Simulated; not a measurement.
Consider a (11-20) superlattice of 7 layers of CdS and 7 of CdSe (both in the wurtzite type), in-plane lattice that of CdSe; the cell holds Cd28S14Se14. Offsets are the edge of CdSe less that of CdS.

Calculation: PBE (plane waves to 420 eV, PAW). Spin–orbit coupling is left out; PBE gaps are too small against experiment. Its k-point mesh 3×4×1, Fermi–Dirac width 0.01 eV.

Predict its period, gap and band alignment.


- period: 29.40 Å
- in-plane lattice vector: 7.591 Å
- strain of bulk CdS held on this lattice, in plane and along the normal: +4.44 and +4.77 %, then -4.11 %
- PBE gap of the superlattice over the mesh and listed points off it: 0.61 eV
- valence offset, CdSe less CdS (PBE): +0.19 eV
- conduction offset, CdSe less CdS (PBE): +0.02 eV
